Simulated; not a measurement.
All values below come from PBE (plane waves to 420 eV, PAW).

Plane-averaged electrostatic potential energy along the normal, in eV from the highest filled level, for F on the (111) surface of silicon (2x2 Si adatom at T4; a constructed slab, bottom: 4 H on 4 bottom sites), one in a cell of 52 Å², started at the site 'bridge Si-Si (span 4.5 Å)':

```json
[
 {"z (Å)": "5.20", "V (eV)": "4.76"},
 {"z (Å)": "5.49", "V (eV)": "4.76"},
 {"z (Å)": "5.78", "V (eV)": "4.76"},
 {"z (Å)": "6.07", "V (eV)": "4.76"},
 {"z (Å)": "6.36", "V (eV)": "4.76"},
 {"z (Å)": "6.64", "V (eV)": "4.76"},
 {"z (Å)": "6.93", "V (eV)": "4.76"},
 {"z (Å)": "7.22", "V (eV)": "4.76"},
 {"z (Å)": "7.51", "V (eV)": "4.76"},
 {"z (Å)": "7.80", "V (eV)": "4.75"},
 {"z (Å)": "8.09", "V (eV)": "4.73"},
 {"z (Å)": "8.38", "V (eV)": "4.69"},
 {"z (Å)": "8.67", "V (eV)": "4.59"},
 {"z (Å)": "8.96", "V (eV)": "4.34"},
 {"z (Å)": "9.24", "V (eV)": "3.66"},
 {"z (Å)": "9.53", "V (eV)": "2.36"},
 {"z (Å)": "9.82", "V (eV)": "2.49"},
 {"z (Å)": "10.11", "V (eV)": "2.13"},
 {"z (Å)": "10.40", "V (eV)": "-0.46"},
 {"z (Å)": "10.69", "V (eV)": "-4.70"},
 {"z (Å)": "10.98", "V (eV)": "-8.20"},
 {"z (Å)": "11.27", "V (eV)": "-10.39"},
 {"z (Å)": "11.56", "V (eV)": "-11.00"},
 {"z (Å)": "11.84", "V (eV)": "-9.45"},
 {"z (Å)": "12.13", "V (eV)": "-6.73"},
 {"z (Å)": "12.42", "V (eV)": "-2.73"},
 {"z (Å)": "12.71", "V (eV)": "0.82"},
 {"z (Å)": "13.00", "V (eV)": "2.14"},
 {"z (Å)": "13.29", "V (eV)": "1.63"},
 {"z (Å)": "13.58", "V (eV)": "-0.96"},
 {"z (Å)": "13.87", "V (eV)": "-5.13"},
 {"z (Å)": "14.16", "V (eV)": "-8.51"},
 {"z (Å)": "14.44", "V (eV)": "-10.67"},
 {"z (Å)": "14.73", "V (eV)": "-11.08"},
 {"z (Å)": "15.02", "V (eV)": "-9.35"},
 {"z (Å)": "15.31", "V (eV)": "-6.46"},
 {"z (Å)": "15.60", "V (eV)": "-2.36"},
 {"z (Å)": "15.89", "V (eV)": "1.01"},
 {"z (Å)": "16.18", "V (eV)": "2.16"},
 {"z (Å)": "16.47", "V (eV)": "1.49"},
 {"z (Å)": "16.76", "V (eV)": "-1.34"},
 {"z (Å)": "17.04", "V (eV)": "-5.66"},
 {"z (Å)": "17.33", "V (eV)": "-9.19"},
 {"z (Å)": "17.62", "V (eV)": "-10.83"},
 {"z (Å)": "17.91", "V (eV)": "-10.59"},
 {"z (Å)": "18.20", "V (eV)": "-8.53"},
 {"z (Å)": "18.49", "V (eV)": "-5.71"},
 {"z (Å)": "18.78", "V (eV)": "-2.20"},
 {"z (Å)": "19.07", "V (eV)": "0.79"},
 {"z (Å)": "19.36", "V (eV)": "1.70"},
 {"z (Å)": "19.64", "V (eV)": "0.78"},
 {"z (Å)": "19.93", "V (eV)": "-1.33"},
 {"z (Å)": "20.22", "V (eV)": "-4.59"},
 {"z (Å)": "20.51", "V (eV)": "-7.71"},
 {"z (Å)": "20.80", "V (eV)": "-10.41"},
 {"z (Å)": "21.09", "V (eV)": "-11.52"},
 {"z (Å)": "21.38", "V (eV)": "-9.83"},
 {"z (Å)": "21.67", "V (eV)": "-6.38"},
 {"z (Å)": "21.96", "V (eV)": "-2.39"},
 {"z (Å)": "22.24", "V (eV)": "0.06"},
 {"z (Å)": "22.53", "V (eV)": "0.83"},
 {"z (Å)": "22.82", "V (eV)": "1.31"},
 {"z (Å)": "23.11", "V (eV)": "2.10"},
 {"z (Å)": "23.40", "V (eV)": "3.20"},
 {"z (Å)": "23.69", "V (eV)": "3.98"},
 {"z (Å)": "23.98", "V (eV)": "3.88"},
 {"z (Å)": "24.27", "V (eV)": "3.74"},
 {"z (Å)": "24.56", "V (eV)": "3.99"},
 {"z (Å)": "24.84", "V (eV)": "4.62"},
 {"z (Å)": "25.13", "V (eV)": "5.18"},
 {"z (Å)": "25.42", "V (eV)": "5.27"},
 {"z (Å)": "25.71", "V (eV)": "5.30"},
 {"z (Å)": "26.00", "V (eV)": "5.31"},
 {"z (Å)": "26.29", "V (eV)": "5.32"},
 {"z (Å)": "26.58", "V (eV)": "5.32"},
 {"z (Å)": "26.87", "V (eV)": "5.32"},
 {"z (Å)": "27.16", "V (eV)": "5.32"},
 {"z (Å)": "27.44", "V (eV)": "5.32"},
 {"z (Å)": "27.73", "V (eV)": "5.32"},
 {"z (Å)": "28.02", "V (eV)": "5.32"},
 {"z (Å)": "28.31", "V (eV)": "5.32"},
 {"z (Å)": "28.60", "V (eV)": "5.32"}
]
```

Model: 38-atom slab, 12.9 Å thick at the start with caps and adatoms under the adsorbate (thin: gaps and levels are the slab's own), 3x3x1 mesh, Fermi-Dirac 0.01 eV, dipole correction, 20 atoms held, the rest relaxed; held to the start's symmetry, so lower structures may exist; spin-polarised, ending with about 1.0 μB a cell; orders that need a larger cell were not tried, no spin-orbit, no U, no dispersion correction. At the end it is bonded to Si. In PBE this state lies 0.09 eV over the lowest of the starts that converged ('top Si #2').

Question: The surface cell has an area of 51.82 Å². What dipole along the normal does the step between the two vacuum levels imply?

Answer: the top vacuum level lies 0.55 eV above the bottom one; p = −ε₀ A ΔV (ε₀ = 0.005526 e/(V·Å)) gives -0.16 e·Å a cell.
